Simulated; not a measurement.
Band-edge transport in semiconductors and insulators: LiNbO₃ (R3c) under several functionals (unnamed code without spin-orbit coupling). The PBE cell:

```
LiNbO3
1.0
    2.59494     1.49819     4.67151
   -2.59494     1.49819     4.67151
    0.00000    -2.99637     4.67151
Li Nb O
2 2 6
Cartesian
  0.00000   0.00000   3.93440
  0.00000   0.00000  10.94166
  0.00000   0.00000  14.00754
  0.00000   0.00000   7.00028
 -0.64222  -1.45867   5.54442
  1.58436   0.17315   5.54442
 -0.94213   1.28552   5.54442
 -1.65280  -0.21267   7.88018
  0.64222   1.53770   7.88018
  1.01058  -1.32503   7.88018
```

```
Functional  cell relaxed with  volume (Å³/atom)  band gap  electron conductivity mass  hole conductivity mass  Seebeck coefficient, n-type 1e19 cm⁻³
----------  -----------------  ----------------  --------  --------------------------  ----------------------  -------------------------------------
PBE                       PBE             10.90   3.54 eV                     1.71 mₑ                  3.6 mₑ                              -572 μV/K
PBEsol                 PBEsol             10.52   3.50 eV                     1.64 mₑ                  3.6 mₑ                              -566 μV/K
```

For the band gap, PBE gives 3.54 eV and PBEsol 3.50 eV: the two agree within 2 %.

Masses are for dilute carriers at 300 K, harmonic means over directions unless an axis is named. Seebeck coefficients are for the stated density at 300 K, with one relaxation time for all states and whether or not that doping can be reached. Spin-orbit coupling is left out.
